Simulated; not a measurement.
A structure of (Al,Ga)2O3 alloy cell Al17Ga7O36 (corundum start) off equilibrium:

```
CELL_PARAMETERS angstrom
      7.32333     4.22802    -0.00020
     -2.44095     4.22775     0.00004
     -0.00033    -0.00006    13.26305
ATOMIC_POSITIONS crystal
  Al 0.00170 0.99875 0.85397
  Al 0.49845 0.50139 0.85354
  Al 0.33396 0.99950 0.18176
  Al 0.16666 0.50083 0.52070
  Al 0.83272 0.50015 0.18340
  Ga 0.66601 0.99876 0.52685
  Al 0.99903 0.00112 0.34982
  Ga 0.50128 0.49883 0.35341
  Al 0.33235 0.99803 0.68768
  Al 0.16683 0.50094 0.01924
  Ga 0.83363 0.50180 0.69197
  Ga 0.66645 0.99894 0.02280
  Al 0.00125 0.99904 0.14538
  Al 0.49909 0.50074 0.14774
  Ga 0.32912 0.00206 0.47938
  Al 0.16883 0.49831 0.81604
  Ga 0.83766 0.49728 0.47784
  Al 0.66420 0.00182 0.81710
  Al 0.00454 0.00148 0.65032
  Al 0.49503 0.49860 0.65156
  Al 0.33158 0.00140 0.97953
  Ga 0.16479 0.50103 0.30805
  Al 0.83486 0.49865 0.97854
  Al 0.66863 0.99899 0.31212
  O  0.01948 0.66665 0.41724
  O  0.51662 0.14287 0.41302
  O  0.34588 0.65187 0.75252
  O  0.17991 0.15338 0.08168
  O  0.84798 0.14016 0.75265
  O  0.68112 0.63830 0.08260
  O  0.82088 0.14867 0.41054
  O  0.31683 0.64326 0.41985
  O  0.15341 0.15343 0.75199
  O  0.98653 0.65361 0.08245
  O  0.64525 0.65950 0.75315
  O  0.47915 0.15896 0.08184
  O  0.99174 0.34017 0.58419
  O  0.48180 0.84102 0.58962
  O  0.31882 0.34834 0.91718
  O  0.15345 0.86263 0.24746
  O  0.82127 0.84202 0.91504
  O  0.65481 0.34001 0.24450
  O  0.84162 0.81146 0.58685
  O  0.33123 0.30865 0.58651
  O  0.16688 0.80480 0.91825
  O  0.99330 0.30028 0.24680
  O  0.66793 0.31009 0.91379
  O  0.50144 0.80935 0.24483
  O  0.17938 0.84147 0.58825
  O  0.67363 0.35926 0.58498
  O  0.50987 0.84820 0.91561
  O  0.34899 0.34223 0.24436
  O  0.01526 0.34681 0.91660
  O  0.84871 0.84338 0.24747
  O  0.15759 0.19732 0.41706
  O  0.67007 0.70198 0.41302
  O  0.49891 0.19618 0.75136
  O  0.33334 0.69631 0.08284
  O  0.00774 0.69938 0.75373
  O  0.84052 0.19956 0.08144
```

These are PBE (plane waves to 420 eV, PAW) values and carry that method's errors. Scalar-relativistic, without spin–orbit coupling. Its k-point mesh 3×4×2, Fermi–Dirac width 0.01 eV.

Task: What forces act on the atoms (eV/Å, in the order given), and what is the pressure?

Result: 
```tsv
atom	Fx	Fy	Fz
Al1	-0.020	-0.051	-0.020
Al2	-0.007	0.030	-0.027
Al3	0.010	0.027	0.005
Al4	-0.011	0.025	-0.076
Al5	0.015	-0.046	-0.047
Ga6	0.027	0.008	-0.144
Al7	-0.008	0.018	0.018
Ga8	-0.007	-0.005	0.168
Al9	0.022	0.019	-0.046
Al10	0.003	0.014	-0.032
Ga11	-0.017	-0.003	0.051
Ga12	0.008	0.010	0.155
Al13	-0.048	0.032	0.001
Al14	0.049	-0.028	-0.045
Ga15	0.097	0.035	-0.130
Al16	-0.055	-0.022	0.010
Ga17	-0.117	-0.030	-0.058
Al18	0.069	0.017	-0.018
Al19	-0.070	-0.034	0.028
Al20	0.052	0.052	0.023
Al21	0.012	0.010	0.067
Ga22	0.042	0.000	0.010
Al23	0.005	-0.004	0.085
Al24	-0.002	0.025	0.061
O25	-0.046	0.033	0.005
O26	-0.055	-0.038	0.059
O27	-0.062	-0.008	0.024
O28	-0.086	0.023	-0.016
O29	-0.033	0.014	-0.014
O30	-0.004	-0.018	0.020
O31	0.026	-0.001	0.068
O32	0.035	0.029	-0.038
O33	0.041	0.080	0.015
O34	0.045	0.087	0.006
O35	0.010	0.001	-0.006
O36	0.003	0.011	0.007
O37	0.044	0.009	0.039
O38	0.012	0.024	-0.008
O39	0.051	0.007	-0.033
O40	0.019	-0.010	-0.027
O41	0.102	-0.026	-0.062
O42	0.103	-0.006	-0.017
O43	-0.050	0.013	-0.054
O44	-0.026	0.016	0.099
O45	-0.017	0.065	0.000
O46	-0.017	0.057	-0.012
O47	-0.052	0.093	-0.073
O48	-0.029	0.071	-0.026
O49	-0.037	-0.073	0.036
O50	0.045	-0.057	0.003
O51	-0.087	-0.083	-0.062
O52	-0.044	0.007	0.035
O53	-0.020	-0.045	-0.036
O54	-0.031	-0.070	-0.042
O55	0.012	-0.019	0.021
O56	0.024	-0.060	0.034
O57	-0.009	-0.064	-0.011
O58	-0.016	-0.079	-0.025
O59	0.050	-0.028	0.024
O60	0.051	-0.054	0.027
```

Pressure: 0.24 GPa.
